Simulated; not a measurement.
A run: CdGa2Te4 with a change (uniaxial strain ε_zz = −3.00 %); PBEsol (PAW, no SOC).

Input:

Input:
```yaml
crystal:
  lattice:
    - [-3.0524272853, 3.0524272853, 5.7171519045]
    - [3.0524272853, -3.0524272853, 5.7171519045]
    - [3.0524272853, 3.0524272853, -5.7171519045]
  atoms:
    - { symbol: Cd, position: [0, 0, 0] }
    - { symbol: Ga, position: [0.75, 0.25, 0.5] }
    - { symbol: Ga, position: [0.5, 0.5, 0] }
    - { symbol: Te, position: [0.3864757972, 0.4191083051, 0.5260468349] }
    - { symbol: Te, position: [0.5808916949, 0.1069385297, 0.967367492] }
    - { symbol: Te, position: [0.8930614703, 0.8604289623, 0.4739531651] }
    - { symbol: Te, position: [0.1395710377, 0.6135242028, 0.032632508] }
basis: { ecutwfc: 420, ecutrho_ratio: 4, xc_grid: 2, fft_grid_basis: typed }
kpoints: { mp_grid: { grid: [8, 8, 8] } }
hamiltonian:
  xc: pbesol
  dispersion: none
  pseudopotentials: { kind: paw }
scf: { occupations: { method: fermi_dirac, width: 0.05 }, convergence: { dr2_threshold: 0.0000000007 } }
relax: { f_tol: 0.005, max_steps: 50 }
output: { forces: true, stress: true }
checkpoint: { write: state.ck, write_every: 1000 }
```

Output (explanatory and most iteration lines left out):

```
Relaxation: its limit of steps is 50 (relax.max_steps)
Pseudopotential: Cd, paw, valence charge 20
Pseudopotential: Ga, paw, valence charge 13
Pseudopotential: Te, paw, valence charge 16
Crystal: 7 atoms, lattice volume = 213.074 Å³
Basis set: ecut = 420 eV, 4139 PW (Γ), exchange–correlation on 96×96×96 points (8 copies of the dense FFT grid, shifted against one another)
Bands: 66, of which v1, the nominal top of the filled ones, is band 55 counted from 1 (54 counted from 0)
Symmetry: 4 space group operations
Space group: I-4 (ITA 82), of the structure as read, at distance tolerance 6.0e-5 Å
k-points: 78 of 512 (time reversal used)
Functional: x = pbesol(κ = 0.804, μ = 0.12345679012345678), c = pbesol(β = 0.046)
SCF iter   1: F=—  HF=-43278.764289 eV  |F-HF|=—  |Δ(HF+E_count)|=         —  Δρ=2.95e-3  dr2=1.74e-2  ethr=1.77e-3  ⟨swp⟩=6.7  Hψ=19318  notcnv=0  defer=57
SCF iter   2: F=—  HF=-43278.759450 eV  |F-HF|=—  |Δ(HF+E_count)|=   4.84e-3  Δρ=1.17e-3  dr2=3.42e-3  ethr=1.58e-5  ⟨swp⟩=3.0  Hψ=11964  notcnv=0  defer=205
SCF 1 converged in 10 iterations: F = -43278.759494 eV  dr2 = 1.64e-10
relax step   1: F+E_penalty+E_count = -43278.75949374 eV  Δ(F+E_penalty+E_count) = +0.000e0 eV  max|allowed force component| = 1.495e-1 eV/Å  Δτ_max = 0.0000 Å  (10 SCF iters, accepted)
Crystal: 7 atoms, lattice volume = 213.074 Å³
SCF iter   1: F=—  HF=-43278.750803 eV  |F-HF|=—  |Δ(HF+E_count)|=         —  Δρ=2.83e-3  dr2=1.77e-2  ethr=1.43e-5  ⟨swp⟩=2.0  Hψ=16577  notcnv=0  defer=285
SCF iter   2: F=—  HF=-43278.746264 eV  |F-HF|=—  |Δ(HF+E_count)|=   4.54e-3  Δρ=1.31e-3  dr2=2.85e-3  ethr=1.43e-5  ⟨swp⟩=2.0  Hψ=8215  notcnv=0  defer=285
SCF 2 converged in 10 iterations: F = -43278.745739 eV  dr2 = 5.85e-11
relax step   2: F+E_penalty+E_count = -43278.74573862 eV  Δ(F+E_penalty+E_count) = +1.376e-2 eV  max|allowed force component| = 2.515e-1 eV/Å  Δτ_max = 0.0704 Å  (10 SCF iters, rejected (line search))
Crystal: 7 atoms, lattice volume = 213.074 Å³
SCF iter   1: F=—  HF=-43278.770006 eV  |F-HF|=—  |Δ(HF+E_count)|=         —  Δρ=1.71e-3  dr2=6.51e-3  ethr=6.21e-5  ⟨swp⟩=5.5  Hψ=12876  notcnv=0  defer=286
SCF iter   2: F=—  HF=-43278.768393 eV  |F-HF|=—  |Δ(HF+E_count)|=   1.61e-3  Δρ=8.21e-4  dr2=1.15e-3  ethr=5.92e-6  ⟨swp⟩=2.0  Hψ=8655  notcnv=0  defer=286
SCF 3 converged in 9 iterations: F = -43278.768161 eV  dr2 = 1.91e-10
relax step   3: F+E_penalty+E_count = -43278.76816119 eV  Δ(F+E_penalty+E_count) = -8.667e-3 eV  max|allowed force component| = 1.152e-2 eV/Å  Δτ_max = 0.0270 Å  (9 SCF iters, accepted)
Crystal: 7 atoms, lattice volume = 213.074 Å³
SCF iter   1: F=—  HF=-43278.768228 eV  |F-HF|=—  |Δ(HF+E_count)|=         —  Δρ=5.22e-5  dr2=4.19e-6  ethr=6.14e-8  ⟨swp⟩=2.5  Hψ=10779  notcnv=0  defer=286
SCF iter   2: F=—  HF=-43278.768202 eV  |F-HF|=—  |Δ(HF+E_count)|=   2.63e-5  Δρ=2.69e-5  dr2=1.04e-6  ethr=3.81e-9  ⟨swp⟩=2.4  Hψ=9614  notcnv=0  defer=286
SCF 4 converged in 6 iterations: F = -43278.768202 eV  dr2 = 8.12e-11
relax step   4: F+E_penalty+E_count = -43278.76820191 eV  Δ(F+E_penalty+E_count) = -4.072e-5 eV  max|allowed force component| = 2.175e-3 eV/Å  Δτ_max = 0.0014 Å  (6 SCF iters, accepted)
SCF converged after 6 iterations
Free energy (F): -43278.768202 eV
Internal energy: -43278.768202 eV  (E = F + TS)
E sigma→0 (E₀):  -43278.768202 eV
Entropy (-TS):   -0.000000 eV (-0.000 meV/atom)
Fermi energy:    8.333301 eV
--- Forces (eV/Å), atoms counted from 1 ---
  atom   1  Cd     0.00000000    -0.00000000     0.00000000
  atom   2  Ga    -0.00000000    -0.00000000     0.00000000
  atom   3  Ga     0.00000000    -0.00000000     0.00000000
  atom   4  Te    -0.00148509    -0.00217474    -0.00044270
  atom   5  Te    -0.00217474     0.00148509     0.00044270
  atom   6  Te     0.00148509     0.00217474    -0.00044270
  atom   7  Te     0.00217474    -0.00148509     0.00044270
--- Stress (GPa, compression-positive) ---
        0.862468      -0.000000      -0.000000
        0.000000       0.862468      -0.000000
       -0.000000      -0.000000       1.484114
  P = ⅓ Tr σ = 1.0697 GPa (10.697 kbar)
--- Relaxed structure (4 steps of the walk, 3 accepted, 0 SCFs on fresh bases) ---
  atoms:
    - { symbol: Cd, position: [2.570282072184372e-17, -3.2287775452618734e-17, 1.2685480288664854e-21] }
    - { symbol: Ga, position: [0.7500000000000002, 0.25, 0.5000000000000001] }
    - { symbol: Ga, position: [0.49999999999999994, 0.49999999999999994, 1.2685480288644784e-21] }
    - { symbol: Te, position: [0.38636392903029737, 0.42295545781587984, 0.525968763818418] }
    - { symbol: Te, position: [0.5770445421841202, 0.10301330600253786, 0.9634084712144174] }
    - { symbol: Te, position: [0.8969866939974619, 0.8603951652118792, 0.47403123618158216] }
    - { symbol: Te, position: [0.13960483478812055, 0.6136360709697026, 0.036591528785582556] }
```

With Te present, leaving out spin-orbit coupling can change the band edges. No phonon test of stability was made. The cell was made from CdGa2Te4 (space group I-4, No. 82) by this change: uniaxial strain ε_zz = −3.00 %.
